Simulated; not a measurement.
Base system: GaSb in the zinc blende structure (space group F-43m, No. 216; a = 6.111 Å). Axes: x, y, z lie along the cube axes.

Computed with PBEsol, spin-orbit coupling left out.

Base values:

| Property | Value |
|---|---|
| Volume per atom | 28.53 Å³ |

Now apply this change: compressive biaxial strain of 2.00 % in the plane normal to [001], as in epitaxy on a mismatched substrate; the out-of-plane cell vector and the atoms relax.

Problem. How does this affect the volume per atom?

Solution. The volume per atom falls by 0.64 Å³ (28.53 Å³ → 27.89 Å³).

Problem. How does this affect the energy relative to the base?

Solution. The energy rises by 6.3 meV/atom.

Problem. How does this affect the valence-band top at Γ?

Solution. The valence-band top at Γ (three highest levels, from the VBM) amounts to 0.00, 0.00, -0.24 eV.

With Sb present, leaving out spin-orbit coupling can change the band edges. The levels and masses belong to the bands next to the band gap. No phonon test of stability was made. All final runs are without spin polarisation.
